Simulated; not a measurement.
## CdTe, response to strain

Take CdTe in the zinc blende structure (space group F-43m, No. 216; a = 6.618 Å) as the base. Axes: x, y, z lie along the cube axes.

Strains are applied to the cell and any free atomic positions relax; under biaxial strain the out-of-plane vector relaxes too.

The values are results of PBE (plane waves to 420 eV, PAW, scalar-relativistic without spin-orbit coupling), not measurements.

Notes on the quantities. pressure: mean of the normal stresses, compression positive.

| variant | shortest interatomic distance | pressure | band gap | out-of-plane strain |
|---|---|---|---|---|
| base | 2.866 Å | 0.00 GPa | 0.59 eV | – |
| biaxial strain −2.50 %, plane normal [111], relaxed out of plane | 2.833 Å | 1.15 GPa | 0.58 eV | +1.96 % |
| biaxial strain −2.08 %, plane normal [111], relaxed out of plane | 2.838 Å | … | 0.59 eV | +1.63 % |
| biaxial strain −1.67 %, plane normal [111], relaxed out of plane | 2.843 Å | 0.76 GPa | 0.59 eV | +1.30 % |
| biaxial strain −1.25 %, plane normal [111], relaxed out of plane | 2.848 Å | 0.57 GPa | 0.59 eV | +0.96 % |
| biaxial strain −0.83 %, plane normal [111], relaxed out of plane | 2.854 Å | … | 0.59 eV | +0.64 % |
| biaxial strain −0.42 %, plane normal [111], relaxed out of plane | 2.860 Å | 0.19 GPa | 0.59 eV | +0.32 % |
| biaxial strain +0.42 %, plane normal [111], relaxed out of plane | 2.867 Å | -0.18 GPa | 0.55 eV | -0.31 % |
| biaxial strain +0.83 %, plane normal [111], relaxed out of plane | 2.868 Å | -0.35 GPa | 0.52 eV | -0.61 % |
| biaxial strain +2.50 %, plane normal [111], relaxed out of plane | 2.871 Å | -1.02 GPa | 0.42 eV | -1.83 % |

Problem. Complete the table.

Solution. 
- biaxial strain −2.08 %, plane normal [111], relaxed out of plane, pressure: 0.95 GPa
- biaxial strain −0.83 %, plane normal [111], relaxed out of plane, pressure: 0.37 GPa

Spin-orbit coupling, missing from the scalar runs, can matter with Te. Stability against distortions was not tested.

The program is a first-principles code.
